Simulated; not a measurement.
cubic SrTiO3 (0 0 1) on silicon (0 0 1) (film strained to the substrate, faces as cut)

A periodic stack without vacuum, cubic SrTiO3 (0 0 1) on silicon (0 0 1) (film strained to the substrate, faces as cut): substrate slab Si12, film Sr3Ti3O9, surface cells [[1, 0], [1, 1]] and [[0, 1], [-1, 0]], film strained by -1.8 and -1.8 %, faces Si/Si and OTi/OSr as cut (like faces can put a slab off its formula).

The start was prepared with a machine-learned potential, and the result is one local minimum, with the in-plane cell held and forces under 0.04 eV/Å; the film can end far from its bulk form.

The numbers are results of PBE (plane waves to 420 eV, PAW), not measurements. Scalar-relativistic, without spin–orbit coupling; PBE gaps are too small against experiment. Its k-point mesh 6×6×1, Fermi–Dirac width 0.05 eV.

The interface area comes out as 15.0 Å². The period comes out as 30.54 Å and the gaps between the outermost planes at the two interfaces is 2.60 and 1.66 Å. The Si–Sr contacts across the interfaces within 1.22 times the sum of covalent radii comes out as 4, mean 3.58 Å and the O–Si contacts across the interfaces within 1.22 times the sum of covalent radii is 1, mean 1.66 Å. The Si–Ti contacts across the interfaces within 1.22 times the sum of covalent radii is 1, mean 2.60 Å, the two interfaces is unlike, so that offsets are their mean and the spin-polarised check at this geometry is falls back to no moment. The slope of the mean potential energy in the substrate is +6.4 MV/cm × e.

```yaml
crystal:
  lattice:
    - [3.86762, 0.00043, 0.04502]
    - [0.00037, 3.86724, -0.07293]
    - [-0.30185, -1.19889, 30.57062]
  atoms:
    - { symbol: Si, position: [0.95466, 0.04498, 0.08282] }
    - { symbol: Si, position: [0.45524, 0.91987, 0.04178] }
    - { symbol: Si, position: [0.45295, 0.58022, 0.17346] }
    - { symbol: Si, position: [0.95361, 0.56557, 0.12869] }
    - { symbol: Si, position: [0.95148, 0.12283, 0.26273] }
    - { symbol: Si, position: [0.45217, 0.10149, 0.21815] }
    - { symbol: Si, position: [0.45011, 0.66394, 0.35196] }
    - { symbol: Si, position: [0.95086, 0.64359, 0.30736] }
    - { symbol: Si, position: [0.94861, 0.20544, 0.44130] }
    - { symbol: Si, position: [0.44941, 0.18453, 0.39655] }
    - { symbol: Si, position: [0.44674, 0.73955, 0.52974] }
    - { symbol: Si, position: [0.94750, 0.72669, 0.48655] }
    - { symbol: Sr, position: [0.95919, 0.27227, 0.68096] }
    - { symbol: Ti, position: [0.44436, 0.76440, 0.61483] }
    - { symbol: O, position: [0.96706, 0.73876, 0.62508] }
    - { symbol: O, position: [0.46417, 0.23684, 0.62951] }
    - { symbol: O, position: [0.46243, 0.77370, 0.69937] }
    - { symbol: Sr, position: [0.96001, 0.33198, 0.82365] }
    - { symbol: Ti, position: [0.46048, 0.80198, 0.75729] }
    - { symbol: O, position: [0.96092, 0.80641, 0.76948] }
    - { symbol: O, position: [0.46110, 0.30680, 0.76959] }
    - { symbol: O, position: [0.45953, 0.84083, 0.84169] }
    - { symbol: Sr, position: [0.95753, 0.39559, 0.96596] }
    - { symbol: Ti, position: [0.45886, 0.86749, 0.89954] }
    - { symbol: O, position: [0.95818, 0.87307, 0.91229] }
    - { symbol: O, position: [0.45805, 0.37391, 0.91228] }
    - { symbol: O, position: [0.45648, 0.91895, 0.98750] }
```
